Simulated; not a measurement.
Step by step: energy of configuration A over configuration B

Subject: the energy of configuration A over configuration B. The value is E(A) − E(B).

A: a supercell of 64 sites of BP (zinc blende, F-43m) with Be off the lattice sites (4 B at 1.99 Å and 6 P at 2.33 Å); spin state with PBE: run without spin.

B: a supercell of 64 sites of BP (zinc blende, F-43m) with Be off the lattice sites (4 P at 2.08 Å and 6 B at 2.28 Å); spin state with PBE: run without spin.

The program with PAW potentials; structures come from PBE relaxations, nuclei static, no net charge. The program runs with its default PAW set. Other levels take these structures. The lattices are those relaxed with PBE, so at other levels the solids can be strained. Larger cells are relaxed from a start prepared with the learned potential CHGNet, on a coarser mesh till forces fall under 0.03 eV/Å, which some starts already meet. A dispersion term (D3(BJ), or D4 for r2SCAN) was computed beside these levels and is taken off wherever the name lacks it. Cell A has symmetry P-43m within 0.02 Å and got no random move, so less symmetric positions, which may lie lower, weren't tried. Cell B has symmetry P-43m within 0.02 Å and got no random move, so less symmetric positions, which may lie lower, weren't tried.

Total energies of the cells in eV, at zero smearing width. They compare only within one column; the weights balance every element.

```tsv
cell	atoms	weight	r2SCAN
A: BP:Be_i	65	+1	-29422.69300
B: BP:Be_i	65	−1	-29421.72723
```

r2SCAN: (-29422.69300) − (-29421.72723) = -0.966 eV.

What follows from the r2SCAN value: With equal degeneracies and no entropy terms, the ratio of A to B in equilibrium is exp(−ΔE/k_BT) with ΔE = -0.966 eV: 1.7×10^16 at 300 K and 7.4×10^4 at 1000 K.
